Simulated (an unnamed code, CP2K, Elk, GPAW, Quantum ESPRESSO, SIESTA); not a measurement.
## One structure in several programs: MoSeS (Amm2, 6 atoms in the cell)

Self-consistent single point. The cell holds separate MoS₂ and MoSe₂ layers in turn, set much further apart than in real layered crystals; it is not the Janus MoSSe layer.

```
MoSeS
1.0
   19.39874     0.00000     0.00000
    0.00000     1.62448     2.81398
    0.00000    -1.62448     2.81398
Mo Se S
2 2 2
Direct
  0.00000   0.55593   0.55593
  0.50000   0.33295   0.33295
  0.58657   0.66625   0.66625
  0.41343   0.66625   0.66625
  0.07890   0.22260   0.22260
  0.92110   0.22260   0.22260
```

Shared settings, as the unnamed code writes them: kpoints.mp_grid.grid = 1 7 7; scf.occupations.method = fixed. Potentials and cutoffs stand in the table.

| code | model | pressure (GPa) | largest force (eV/Å) | gap on the mesh (eV) | cutoff |
|---|---|---|---|---|---|
| CP2K | LDA (Pade form), GPW, DZVP-MOLOPT-PBE-GTH basis, GTH-PBE potentials (POTENTIAL_UZH) | -0.82 | 0.201 | 1.118 | grid 500 Ry |
| Elk | LDA (PW92), all-electron FP-LAPW, Elk's shipped species files, default APW+lo basis | – | – | 1.292 | rgkmax 7 |
| SIESTA | LDA PW92, numerical atomic orbitals DZP, PseudoDojo LDA standard norm-conserving potentials (rewritten from UPF to PSML) | -1.94 | 0.346 | 1.215 | grid 350 Ry |
| Quantum ESPRESSO | LDA (PZ), PSlibrary PAW (LDA) pseudopotentials | -3.55 | 0.355 | 1.090 | 55 Ry |
| unnamed code | LDA (PW92), PAW files made with PBE | -3.62 | 0.427 | 1.107 | default |
| GPAW | LDA (Perdew-Wang 92), GPAW PAW datasets LDA (gpaw-data 1.0.1) | -3.83 | 0.459 | 1.095 | 550 eV |

Size of the force on each atom (eV/Å): Sizes of forces hide their directions: on the Se atoms, the forces of CP2K and SIESTA point opposite to those of the plane-wave programs.

```csv
code,Mo1,Mo2,Se3,Se4,S5,S6
CP2K,0.000,0.003,0.201,0.201,0.085,0.085
SIESTA,0.003,0.002,0.346,0.346,0.165,0.165
Quantum ESPRESSO,0.000,0.003,0.355,0.355,0.349,0.349
unnamed code,0.000,0.003,0.427,0.427,0.389,0.389
GPAW,0.000,0.003,0.459,0.459,0.429,0.429
```

A dash marks a value that a program does not give, or that is left out as unsure.

Gaps are read on the mesh, which misses the K point, where band edges of such layers often lie, so the true gap can be smaller.

The spread over the programs that give each value: pressure within 3.01 GPa; largest force within 0.258 eV/Å; gap on the mesh within 0.202 eV.

CP2K and SIESTA use small atom-centred bases, whose incompleteness enters pressures, forces and empty levels differently from a plane-wave cutoff. Elk treats all electrons, but the usual bases taken here (sphere radii, linearisation, local orbitals, empty states) were not tested for convergence, so the values are no reference for the others. The unnamed code's pressure is given at a fixed set of plane waves, as the other plane-wave codes print theirs. The same LDA comes in different parametrisations, which differ slightly. In the pressure, CP2K (by 2.80) and SIESTA (by 1.69) lie more than 1 GPa from the median of the plane-wave programs. In the gap, Elk (by 0.196) lies more than 0.12 eV from the median of the plane-wave programs. In the force vectors, CP2K (by 0.628) and SIESTA (by 0.773) lie more than 0.08 eV/Å from the median of the plane-wave programs.

The starting cell comes from a database of computed structures (which also holds hypothetical and non-ambient phases and stackings), without a prior relaxation at this level.

Keys are those of the unnamed code.
